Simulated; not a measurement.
```
CELL_PARAMETERS angstrom
     17.00000     0.00000     0.00000
      0.00000    15.50000     0.00000
      0.00000     0.00000     2.68200
ATOMIC_POSITIONS crystal
  Re 0.34644 0.35844 0.00000
  Re 0.34644 0.64156 0.00000
  Re 0.37703 0.50000 0.50000
  Re 0.47723 0.35788 0.50000
  Re 0.47723 0.64212 0.50000
  Re 0.52256 0.50000 0.00000
  Re 0.61290 0.36219 0.00000
  Re 0.61290 0.63781 0.00000
  Re 0.65672 0.50000 0.50000
```

Method: PBE (plane waves to 420 eV, PAW). Mesh 1×1×22. No spin polarisation, so a magnetic state wasn't tested. Isolated but for its images some 11 Å away. A model structure. Symmetry and one short period hold its shape; lower forms weren't sought. Values not marked SOC lack spin–orbit coupling. Buckling under compression is shut out by symmetry and the short period.

Question: Say what this body is, and give its properties.

Answer: Bare Re wire along [11-20], 9 atoms a period. An idealised model, cut from the bulk lattice.
largest distance between nuclei across the axis: 6.27 Å
energy over the bulk Re: +1569 meV/atom
PBE gap: none (under 0.01 eV)
axial stiffness dF/dε: 284 nN
